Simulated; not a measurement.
The parent structure is LiCl in the rock salt structure (space group Fm-3m, No. 225; a = 5.064 Å). Axes: x, y, z lie along the cube axes.

Calculations: DFT with PBEsol, PAW potentials and a 420 eV plane-wave cutoff, no spin-orbit coupling.

Base values:

```
Property            Result
-------------  -----------
Gap character  direct at Γ
Band gap           6.35 eV
```

The change: a pure shear with ε_xy = ε_yx = 0.0057, atoms relaxed at fixed cell.

Task: How does this affect the gap character?

Result: The gap character remains direct at Γ.

Task: How does this affect the band gap?

Result: The band gap shrinks by 0.04 eV, from 6.35 eV to 6.31 eV.

The cells carry an imposed strain or load. Stability against distortions was not tested. Labels are those of the standard path for the cell's own space group.
